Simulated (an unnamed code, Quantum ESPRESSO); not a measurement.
An unnamed-code input for a self-consistent single point of MoTe2 (P1, 6 atoms in the cell) (DFT, PBE, plane waves, PAW files):

Unnamed-code input:
```yaml
# MoTe2
crystal:
  lattice:
    - [1.76000000, -3.04840900, 0.00000000]
    - [1.76000000, 3.04840900, 0.00000000]
    - [0.00000000, 0.00000000, 13.96000000]
  atoms:
    - { symbol: Te, position_ang: [1.73075056, 0.92650600, 12.25163104] }
    - { symbol: Te, position_ang: [1.82910640, -0.99653405, 5.35716396] }
    - { symbol: Te, position_ang: [1.77124288, -1.03212422, 1.72798276] }
    - { symbol: Te, position_ang: [1.67849440, 0.99792717, 8.67742432] }
    - { symbol: Mo, position_ang: [1.70987520, 0.99455563, 3.46657512] }
    - { symbol: Mo, position_ang: [1.84053232, -0.89033357, 10.39923676] }
basis:
  ecutwfc: 420.0 eV
kpoints:
  mp_grid: { grid: [5, 5, 1] }
hamiltonian:
  xc: pbe
  pseudopotentials: { paw: { folder: ./paw }, kind: paw }
scf:
  occupations: { method: fermi_dirac, width: 0.01 eV }
output:
  forces: true
  eigenvalues: true
  stress: true
```

**Question.** Give the Quantum ESPRESSO input for the same structure, mesh, smearing and functional.

**Answer.** One input that does it (others would too):

```fortran
&control
   calculation = 'scf'
   prefix = 'MoTe2'
   outdir = './tmp'
   pseudo_dir = './'
   tprnfor = .true.
   tstress = .true.
/
&system
   ibrav = 0
   nat = 6
   ntyp = 2
   ecutwfc = 55
   ecutrho = 330
   occupations = 'smearing'
   smearing = 'fermi-dirac'
   degauss = 0.000734986
/
&electrons
   conv_thr = 1.0e-11
   mixing_beta = 0.3
/
ATOMIC_SPECIES
Te   127.6000  Te.pbe-n-rrkjus_psl.1.0.0.UPF
Mo    95.9500  Mo.pbe-spn-rrkjus_psl.1.0.0.UPF
ATOMIC_POSITIONS angstrom
Te    1.73075056    0.92650600   12.25163104
Te    1.82910640   -0.99653405    5.35716396
Te    1.77124288   -1.03212422    1.72798276
Te    1.67849440    0.99792717    8.67742432
Mo    1.70987520    0.99455563    3.46657512
Mo    1.84053232   -0.89033357   10.39923676
K_POINTS automatic
5 5 1  0 0 0
CELL_PARAMETERS angstrom
   1.76000000    -3.04840900     0.00000000
   1.76000000     3.04840900     0.00000000
   0.00000000     0.00000000    13.96000000
```

Basis settings and potentials, where a program has them, do not carry over. This input uses DFT, PBE, plane waves, PSlibrary ultrasoft (PBE) pseudopotentials.

The starting cell has typed, rounded lattice constants, without a prior relaxation at this level. Its atoms were displaced at random from the sites of space group no. 194.
